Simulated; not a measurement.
Smallest direct gap on the k points sampled of Na3SbSe4 (I-43m, No. 217, 8 atoms in the cell; start COD 7222865) at several levels of theory

No measured value is used here.

```
level (code)                                 value (eV)
-------------------------------------------  ----------
PBE                                       1.22
PBEsol+SOC                                1.10
r²SCAN                                    1.58
dielectric-dependent PBEsol hybrid        2.22
HSE06+SOC                                 2.08
PBE0                                      2.83
r²SCAN0                                   3.05
```

Computed values are for a static lattice. Spin–orbit coupling is included only where a level's name says +SOC; with heavier elements it mostly lowers gaps and can invert bands.  Values are at the measured cell. Cutoffs and k meshes differ between the levels. The program's density-functional and Hartree–Fock values are scalar-relativistic unless marked +SOC, with PAW data made under PBE.

The program is a quantum-chemistry and plane-wave code.
